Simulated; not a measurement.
Take ZrC in the rock salt structure (space group Fm-3m, No. 225; a = 4.7088 Å; relaxed with 0.1 eV smearing) as the base. Axes: x, y, z lie along the cube axes.

Level of theory: PBE, without spin-orbit coupling.

Before the change:

The pressure is 0.0 GPa.

Now apply this change: tensor shear ε_xy = +1.14 % (engineering shear γ = 0.0228), atoms relaxed at fixed cell.

How does this affect the energy relative to the base?

The energy goes up by 3.2 meV/atom.

What happens to the pressure?

The pressure (mean of the normal stresses, compression positive) remains 0.0 GPa.

The cells carry an imposed strain or load. Whether these cells are dynamically stable was not tested. The final runs are not spin-polarised.
